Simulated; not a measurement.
Unnamed-code run on ZnF2 (P4_2/mnm, 6 atoms in the cell): self-consistent single point.

Computed with PBE, PAW files (plane waves; the unnamed code).

```
ZnF2
1.0
    4.58584     0.00000     0.00000
    0.00000     4.58584     0.00000
    0.00000     0.00000     3.05488
Zn F
2 4
Cartesian
  2.29292   2.29292   1.52744
  0.00000   0.00000   0.00000
  3.19569   3.19569   0.00000
  1.39015   1.39015   0.00000
  3.68307   0.90277   1.52744
  0.90277   3.68307   1.52744
```

Reference input (self-consistent single point, DFT, HSE06, plane waves, PAW files made with PBE): basis.ecutwfc = 30.9 Ry; kpoints.mp_grid.grid = 4 4 6; hamiltonian.xc = hse06; hamiltonian.pseudopotentials = {kind: paw} (the program's default PAW files); scf.occupations.method = fermi_dirac; scf.occupations.width = 0.0007 Ry. This run's input differs from it in these lines:

Unnamed-code input:
```diff
@@ -18,3 +18,3 @@
 hamiltonian:
-  xc: hse06
+  xc: pbe
   pseudopotentials: { paw: { folder: ./paw }, kind: paw }
```

Log, with long lists cut:

```
SCF iter   1: F=—  HF=-9880.188745 eV  |F-HF|=—  |Δ(HF+E_count)|=         —  Δρ=2.05e-1  dr2=1.64e1  ethr=3.10e-3  ⟨swp⟩=6.2  Hψ=3414  notcnv=0
all-band conjugate gradients solve this SCF's bands
preconditioner: auto → Resta (q_TF=auto, 2.634 Å⁻¹)
SCF iter   2: F=—  HF=-9874.461804 eV  |F-HF|=—  |Δ(HF+E_count)|=    5.73e0  Δρ=4.24e-2  dr2=9.55e-1  ethr=3.10e-3  ⟨swp⟩=3.0  Hψ=2120  notcnv=0  defer=45
   [... lines left out ...]
SCF iter   7: F=—  HF=-9873.779775 eV  |F-HF|=—  |Δ(HF+E_count)|=   6.11e-5  Δρ=6.37e-4  dr2=1.34e-4  ethr=3.41e-6  ⟨swp⟩=2.0  Hψ=1347  notcnv=0  defer=45
SCF iter   8: F=—  HF=-9873.779795 eV  |F-HF|=—  |Δ(HF+E_count)|=   1.98e-5  Δρ=9.98e-5  dr2=3.94e-6  ethr=2.58e-7  ⟨swp⟩=2.0  Hψ=1341  notcnv=0  defer=45
SCF iter   9: F=—  HF=-9873.779827 eV  |F-HF|=—  |Δ(HF+E_count)|=   3.17e-5  Δρ=1.98e-5  dr2=1.47e-7  ethr=7.58e-9  ⟨swp⟩=2.0  Hψ=1170  notcnv=0  defer=45
SCF iter  10: F=-9873.779827 eV  HF=-9873.779827 eV  |F-HF|=1.63e-9  |Δ(HF+E_count)|=   5.83e-8  Δρ=1.40e-6  dr2=9.18e-10  ethr=1.92e-10  ⟨swp⟩=10.5  Hψ=3578  notcnv=0
SCF 1 converged in 10 iterations: F = -9873.779827 eV  dr2 = 9.18e-10
Free energy (F): -9873.779827 eV
Internal energy: -9873.779827 eV  (E = F + TS)
E sigma→0 (E₀):  -9873.779827 eV
Fermi energy:    6.853906 eV
--- Forces (eV/Å), atoms counted from 1 ---
  atom   1  Zn     0.00000000     0.00000000     0.00000000
  atom   2  Zn     0.00000000    -0.00000000     0.00000000
  atom   3  F      0.10840364     0.10840364     0.00000000
  atom   4  F     -0.10840364    -0.10840364     0.00000000
  atom   5  F     -0.10840364     0.10840364     0.00000000
  atom   6  F      0.10840364    -0.10840364     0.00000000
--- Stress (GPa, compression-positive) ---
       16.854462       0.000000       0.000000
        0.000000      16.854462       0.000000
        0.000000       0.000000      19.695702
  P = ⅓ Tr σ = 17.8015 GPa (178.015 kbar)
  The stress holds the Pulay correction. Without it, at fixed plane waves, as pw.x and ABINIT print it: P = 17.2138 GPa
```

The run converged in 10 iterations. Against the reference run the pressure goes from 13.20 to 17.80 GPa, the largest force goes from 0.104 to 0.153 eV/Å and the gap on the mesh goes from 6.344 to 3.715 eV.

The starting cell comes from a database of computed structures (which also holds hypothetical and non-ambient phases and stackings), without a prior relaxation at this level. Its lattice was rescaled by a random factor within 2.5 % of one. With a pressure of about 18 GPa the cell is away from its equilibrium volume at this level. The unnamed code's pressure includes its estimate of the finite-basis (Pulay) stress. Without the estimate this run gives 17.21 GPa.
